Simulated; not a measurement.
Starting structure for N on the 1x1 (111) surface of fcc Al, one in a 2x1 cell, started at the site 'bridge Al-Al (span 2.9 Å)'.

```yaml
crystal:
  lattice:
    - [5.71619, 0.00000, 0.00000]
    - [-1.42905, 2.47518, 0.00000]
    - [0.00000, 0.00000, 26.50000]
  atoms:
    - { symbol: Al, position: [0.16667, 0.66667, 0.36842] }
    - { symbol: Al, position: [0.66667, 0.66667, 0.36842] }
    - { symbol: Al, position: [0.33333, 0.33333, 0.45674] }
    - { symbol: Al, position: [0.83333, 0.33333, 0.45674] }
    - { symbol: Al, position: [0.00000, 0.00000, 0.54326] }
    - { symbol: Al, position: [0.50000, 0.00000, 0.54326] }
    - { symbol: Al, position: [0.16667, 0.66667, 0.63158] }
    - { symbol: Al, position: [0.66667, 0.66667, 0.63158] }
    - { symbol: N, position: [0.16667, 0.16667, 0.68290] }
```

These are PBE (plane waves to 420 eV, PAW) values and carry that method's errors.

Slab: 9 atoms, 7.0 Å thick at the start under the adsorbate (thin: gaps and levels are the slab's own); k 6x12x1, smearing 0.1 eV, dipole-corrected; 4 atoms held, the rest relaxed; symmetry of the start imposed; spin-polarised, no spin-orbit, no U, no dispersion correction. Held atoms (counted from 1): 1, 2, 3, 4.

Task: Which atoms move most when this structure relaxes, how far, and what energy is gained?

Result: the energy falls by 2.44 eV. The run ends with a moment of 0.0 μB a cell. At the end it is bonded to 3 Al. In PBE it is, or lies within 0.03 eV of, the lowest of the starts that converged. Moves over a fifth of the largest (Å, atoms counted from 1):

| atom | Δx | Δy | Δz |
|---|---|---|---|
| N9 | 0.74 | 0.43 | -0.56 |
| Al7 | -0.14 | -0.08 | 0.43 |

Path of the relaxation:

```json
[
 {"step": "1", "E − E_final (eV)": "2.444", "largest force component (eV/Å)": "3.562"},
 {"step": "2", "E − E_final (eV)": "1.864", "largest force component (eV/Å)": "2.886"},
 {"step": "4", "E − E_final (eV)": "1.131", "largest force component (eV/Å)": "1.639"},
 {"step": "5", "E − E_final (eV)": "0.529", "largest force component (eV/Å)": "1.375"},
 {"step": "6", "E − E_final (eV)": "0.413", "largest force component (eV/Å)": "2.738"},
 {"step": "7", "E − E_final (eV)": "0.104", "largest force component (eV/Å)": "0.583"},
 {"step": "9", "E − E_final (eV)": "0.000", "largest force component (eV/Å)": "0.039"},
 {"step": "10", "E − E_final (eV)": "0.000", "largest force component (eV/Å)": "0.010"}
]
```
